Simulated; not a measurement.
Start from LiH in the rock salt structure (space group Fm-3m, No. 225; a = 4.007 Å). Axes: x, y, z lie along the cube axes.

All numbers come from PBE (plane waves to 420 eV, PAW, no spin-orbit coupling).

Base values:

| Item | Value |
|---|---|
| Band gap | 2.98 eV |

Modification: uniaxial strain ε_yy = −0.84 %, all other strain components held at zero, atoms relaxed at fixed cell.

Problem. How does this affect the band gap?

Solution. The band gap falls by 0.087 eV to 2.90 eV.

Problem. What does the calculation give for the stress after the change?

Solution. The stress (xx, yy, zz, yz, xz, xy; compression positive) comes out as (0.11, 0.72, 0.11, 0.00, 0.00, 0.00) GPa.

No phonon test of stability was made.

The program is a first-principles code.
